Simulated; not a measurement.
Point defects in WSe2

Base system: a 12-atom supercell of WSe2 in the 2H-MoS2 type structure (space group P6_3/mmc, No. 194; a = 3.279 Å, c = 12.786 Å; layered, stacked along the Cartesian z axis) at its relaxed geometry.

One neutral defect a cell, atoms relaxed at fixed cell.

Calculations: Kohn–Sham DFT with the PBE-D3(BJ) functional, run with PAW and 420 eV plane waves, spin-orbit coupling left out.

```tsv
change	largest displacement of a host atom from its site in the perfect cell	pressure
perfect supercell	–	0.0 GPa
W vacancy, symmetric start	0.20 Å	-1.2 GPa
Os on a W site	0.23 Å	0.7 GPa
Mo on a W site	0.01 Å	0.0 GPa
Mo on a Se site	0.26 Å	-1.8 GPa
Se on a W site (antisite)	[?]	[?]
```

Question: Complete the table.

Answer: 
- Se on a W site (antisite), largest displacement of a host atom from its site in the perfect cell: 0.25 Å
- Se on a W site (antisite), pressure: 3.4 GPa

The magnetic state is the one reached from the starting moments; the real material's order can differ, and small cells can't hold many antiferromagnetic ones. The cell is small, so the values are those of an ordered compound at a high defect concentration; dilute-limit values will differ. A case with no gap was solved on a k-mesh chosen for an insulator, which is coarse for it. Defects with a symmetric start kept the site's symmetry and may sit on a saddle; the others started slightly shaken. Seeded moments were not kept for W vacancy, Os on a W site, Mo on a W site and Mo on a Se site and more. The D3 term's C6 switches between coordination references near this geometry, which can add small steps to energies.
